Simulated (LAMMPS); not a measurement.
Mo (bcc) at 3190 K and zero pressure, started from the melt, with several potentials, in cells of their own sizes.

Interatomic potentials used:
- MEAM MoCoNiVFeAlCr_2nn.meam: classical MD, pair style meam, file MoCoNiVFeAlCr_2nn.meam (LAMMPS); Wang, J., Kwon, H., Kim, H.S. et al. A neural network model for high entropy alloy design. npj Comput Mater 9, 60 (2023).
- MEAM library.meam-Mo: classical MD, pair style meam, file library.meam (library.meam-Mo) (LAMMPS); Baskes, Phys Rev B, 46, 2727-2742 (1992)
- SNAP Mo_Chen_PRM2017.snap: MD with a machine-learned potential, pair style snap, file Mo_Chen_PRM2017.snap (LAMMPS)
- SNAP Mo_Zuo_JPCA2020.quadratic.snap: MD with a machine-learned potential, pair style snap, file Mo_Zuo_JPCA2020.quadratic.snap (LAMMPS); Y. Zuo, C. Chen, X, Li, Z. Deng, Y. Chen, J. Behler, G. Csányi, A. V. Shapeev, A. P. Thompson, M. A. Wood, S. P. Ong, "Performance and Cost Assessment of Machine Learning Interatomic Potentials" J. Phys. Chem. A 124, 4, 731-745 (2020)
- SNAP Mo_Zuo_JPCA2020.snap: MD with a machine-learned potential, pair style snap, file Mo_Zuo_JPCA2020.snap (LAMMPS); Y. Zuo, C. Chen, X, Li, Z. Deng, Y. Chen, J. Behler, G. Csányi, A. V. Shapeev, A. P. Thompson, M. A. Wood, S. P. Ong, "Performance and Cost Assessment of Machine Learning Interatomic Potentials" J. Phys. Chem. A 124, 4, 731-745 (2020)

| potential | state | volume | first peak of g(r) | coordination number | self-diffusion coefficient of Mo (not corrected for cell size) | mean phonon frequency | rough cost (ms per atom and simulated ps) |
|---|---|---|---|---|---|---|---|
| MEAM MoCoNiVFeAlCr_2nn.meam | liquid | 17.585 ± 0.005 Å³/atom | 2.74 Å, height 2.7 | 12.8 (counted to 3.78 Å) | (2.34 ± 0.06) × 10^-5 cm²/s | 5.7 THz | 3 to 10 |
| MEAM library.meam-Mo | liquid | 19.93 ± 0.02 Å³/atom | 2.61 Å, height 2.4 | 7.27 (counted to 3.30 Å) | (4.0 ± 0.1) × 10^-5 cm²/s | 5.5 THz | 1 to 3 |
| SNAP Mo_Chen_PRM2017.snap | liquid | 18.55 ± 0.03 Å³/atom | 2.66 Å, height 2.2 | 13.4 (counted to 3.98 Å) | (8.5 ± 0.4) × 10^-5 cm²/s | 3.8 THz | 100 to 300 |
| SNAP Mo_Zuo_JPCA2020.quadratic.snap | slow or partial motion within 18 ps, no clear phase | 25.55 ± 0.05 Å³/atom | 2.53 Å, height 2.8 | 4.18 (counted to 3.26 Å) | - | 6.8 THz | 100 to 300 |
| SNAP Mo_Zuo_JPCA2020.snap | liquid | 17.48 ± 0.01 Å³/atom | 2.72 Å, height 2.3 | 13.1 (counted to 3.82 Å) | (5.5 ± 0.2) × 10^-5 cm²/s | 4.3 THz | 100 to 300 |

Costs are rough: whole-run CPU time with set-up and analysis, from shared machines, in bands a factor of about three wide.

Caution (rows MEAM MoCoNiVFeAlCr_2nn.meam; MEAM library.meam-Mo; SNAP Mo_Chen_PRM2017.snap; SNAP Mo_Zuo_JPCA2020.snap): a run this short can hold a crystal over, or a liquid under, the potential's own melting point, which these runs don't give.

Caution: the potential MEAM library.meam-Mo is a first-neighbour MEAM set with a 4 Å cutoff, used here without a parameter file and away from the static properties it was fitted to.

Caution (row SNAP Mo_Zuo_JPCA2020.quadratic.snap): enthalpy drifts during the constant-pressure average: a transition or slow ageing; fluctuation values are void.

States go by the mean squared displacement: a species diffuses where it passes 1.5 Å², still rises and gives D over 1e-6 cm²/s; a crystal has left its structure where atoms lie 0.35 Å off their sites on average or a cubic box changes its shape by 3 %, or the axial ratios of another lie 8 % off the starting cell's, which the potential's own relaxation can also do.

Errors of D are the spread over four groups of atoms in one short run; a floor of about 5 %, a picked value, is safer.

Errors shown are sampling errors alone.
